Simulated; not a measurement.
An input for the program (LDA) and the part of its output that reports the quasi-harmonic study. Lengths are of the primitive cell. Dynamical quadrupoles are not included, which affects long acoustic waves in this non-centrosymmetric crystal. The pressure is 15 GPa. The structure is held there; whether it is the stable one at that pressure was not tested.

Input:
```yaml
crystal:
  lattice:
    - [0.0, 2.6695108293, 2.6695108293]
    - [2.6695108293, 0.0, 2.6695108293]
    - [2.6695108293, 2.6695108293, 0.0]
  atoms:
    - { symbol: As, position: [0.25, 0.25, 0.25] }
    - { symbol: Ga, position: [0.0, 0.0, 0.0] }
kpoints:
  mp_grid: { grid: [10, 10, 10] }
hamiltonian:
  xc: lda
  pseudopotentials: { kind: paw }
scf:
  occupations: { method: fixed }
phonons:
  method: dfpt
  qmesh: [5, 5, 5]
  temperatures: { t_max: 1000, t_step: 25 }
  thermal_expansion: { pressure: 15 }
checkpoint:
  write: run
```

```
--- Thermal expansion: 10 cells in 3 rounds, 15 GPa ---
  no lower state was reached at cell 4
  without vibrations: a 3.77525, b 3.77525, c 3.77525 Å, V 38.0471 Å³, B 137.57 GPa
  at 0 K: a 3.77817, b 3.77817, c 3.77817 Å, V 38.1356 Å³, B 136.46 GPa
  zero-point expansion: a +0.078, b +0.078, c +0.078, V +0.233 %
      T/K        a/Å        b/Å        c/Å       V/Å³ | expansion of a, b, c, V (1e-6/K)   | that of V in the mean from 25 °C | C_P, C_V (J/mol K of the cell) | B_T, B_S (GPa)
     0.00    3.77817    3.77817    3.77817    38.1356 |    0.00    0.00    0.00    0.00 |   -2.30 |     0.000     0.000 |   136.46   136.46
   100.00    3.77753    3.77753    3.77753    38.1162 |   -1.78   -1.78   -1.78   -5.34 |   -0.89 |    25.674    25.665 |   135.49   135.54
   200.00    3.77722    3.77722    3.77722    38.1067 |   -0.12   -0.12   -0.12   -0.35 |    0.76 |    40.049    40.049 |   133.84   133.84
   298.15    3.77731    3.77731    3.77731    38.1095 |    0.53    0.53    0.53    1.58 |       - |    44.932    44.930 |   132.11   132.12
   375.00    3.77750    3.77750    3.77750    38.1153 |    0.77    0.77    0.77    2.30 |    1.97 |    46.645    46.639 |   130.75   130.77
   475.00    3.77783    3.77783    3.77783    38.1252 |    0.95    0.95    0.95    2.85 |    2.33 |    47.826    47.814 |   128.98   129.01
   575.00    3.77821    3.77821    3.77821    38.1368 |    1.07    1.07    1.07    3.20 |    2.58 |    48.472    48.455 |   127.22   127.27
   675.00    3.77863    3.77863    3.77863    38.1495 |    1.15    1.15    1.15    3.45 |    2.78 |    48.864    48.841 |   125.47   125.53
   775.00    3.77908    3.77908    3.77908    38.1630 |    1.22    1.22    1.22    3.65 |    2.94 |    49.122    49.092 |   123.74   123.81
   875.00    3.77955    3.77955    3.77955    38.1773 |    1.27    1.27    1.27    3.82 |    3.08 |    49.303    49.267 |   122.02   122.11
   975.00    3.78004    3.78004    3.78004    38.1921 |    1.32    1.32    1.32    3.97 |    3.20 |    49.439    49.396 |   120.31   120.42
  1000.00    3.78017    3.78017    3.78017    38.1960 |    1.34    1.34    1.34    4.01 |    3.23 |    49.468    49.424 |   119.89   120.00
  the static fit leaves 0.001 meV an atom of the energies and, of the stresses, 0.000 GPa of each cell's largest along a strain (root mean squares over the cells), whose Pulay part it has at -0.014 GPa
  vibrations' free energy: its fit passes through its cells
  the electrons' free energy at temperature is in it; its fit leaves 0.0000 meV an atom at the most
  free energies summed between the sampled wave vectors
  estimated error of the fitted expansion in any direction: up to 0.008e-6/K, at 175 K, with few degrees of freedom (an estimate, not a bound: it was exceeded on models of known expansion)
  by sums over the sampled wave vectors an expansion of the volume parts by up to 1.67e-6/K
  by a static energy of one degree less an expansion of the volume parts by up to 0.00e-6/K
  the FFT grids of the static calculations differ: 27 × 27 × 27, 30 × 30 × 30
  band gaps on the cells' k-points are 0.919 to 1.066 eV
```

Warnings of the run: completed_step_reentered, occupations_restored, phonon_interpolation_lacks_quadrupole_term, relax_continuation, seed_accepted, thermal_expansion_settings, resumed_after_interruption.

The crystal is held in this phase throughout; melting and phase transitions are not modelled.

The program is an electronic-structure code.
